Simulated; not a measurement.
Start of a relaxation of (Ru,Os) alloy cell Os7Ru (hexagonal close-packed start), prepared with a machine-learned potential:

```yaml
crystal:
  lattice:
    - [0.00020, -4.78050, -4.33190]
    - [-0.00020, 4.78050, -4.33190]
    - [5.52018, -0.00023, 4.33190]
  atoms:
    - { symbol: Os, position: [0.58228, 0.41738, 0.24966] }
    - { symbol: Os, position: [0.20796, 0.54122, 0.99918] }
    - { symbol: Os, position: [0.70907, 0.04057, 0.99964] }
    - { symbol: Os, position: [0.33450, 0.16557, 0.75007] }
    - { symbol: Ru, position: [0.45740, 0.79276, 0.50016] }
    - { symbol: Os, position: [0.95863, 0.29112, 0.49975] }
    - { symbol: Ru, position: [0.08347, 0.91700, 0.25047] }
    - { symbol: Os, position: [0.83400, 0.66697, 0.75098] }
    - { symbol: Os, position: [0.54211, 0.20987, 0.49917] }
    - { symbol: Os, position: [0.16688, 0.33481, 0.25074] }
    - { symbol: Os, position: [0.66593, 0.83386, 0.25074] }
    - { symbol: Os, position: [0.29308, 0.95898, 0.00141] }
    - { symbol: Os, position: [0.41619, 0.58196, 0.74873] }
    - { symbol: Os, position: [0.91677, 0.08254, 0.74873] }
    - { symbol: Os, position: [0.03930, 0.70706, 0.49917] }
    - { symbol: Os, position: [0.79243, 0.45833, 0.00141] }
```

Calculation: r2SCAN (plane waves to 500 eV, PAW). No spin–orbit coupling; the runs are not spin-polarised. Its k-point mesh 6×6×6, Fermi–Dirac width 0.05 eV.

Held fixed: nothing of the cell; free forces relaxed under 0.03 eV/Å.

What does it relax into, and how much energy is released?

The energy falls by 0.173 eV, and the end has space group Cm, which the start had and the run cannot lower.

```yaml
crystal:
  lattice:
    - [0.00002, -4.73553, -4.31049]
    - [-0.00002, 4.73553, -4.31049]
    - [5.46726, -0.00003, 4.31049]
  atoms:
    - { symbol: Os, position: [0.58314, 0.41706, 0.25020] }
    - { symbol: Os, position: [0.20853, 0.54144, 0.99997] }
    - { symbol: Os, position: [0.70880, 0.04157, 0.00036] }
    - { symbol: Os, position: [0.33353, 0.16644, 0.74997] }
    - { symbol: Ru, position: [0.45790, 0.79194, 0.49984] }
    - { symbol: Os, position: [0.95806, 0.29167, 0.49973] }
    - { symbol: Ru, position: [0.08307, 0.91711, 0.25018] }
    - { symbol: Os, position: [0.83335, 0.66642, 0.74977] }
    - { symbol: Os, position: [0.54178, 0.20861, 0.49952] }
    - { symbol: Os, position: [0.16704, 0.33388, 0.25048] }
    - { symbol: Os, position: [0.66661, 0.83344, 0.25048] }
    - { symbol: Os, position: [0.29216, 0.95850, 0.00049] }
    - { symbol: Os, position: [0.41647, 0.58284, 0.74949] }
    - { symbol: Os, position: [0.91666, 0.08302, 0.74949] }
    - { symbol: Os, position: [0.04091, 0.70774, 0.49952] }
    - { symbol: Os, position: [0.79199, 0.45833, 0.00049] }
```
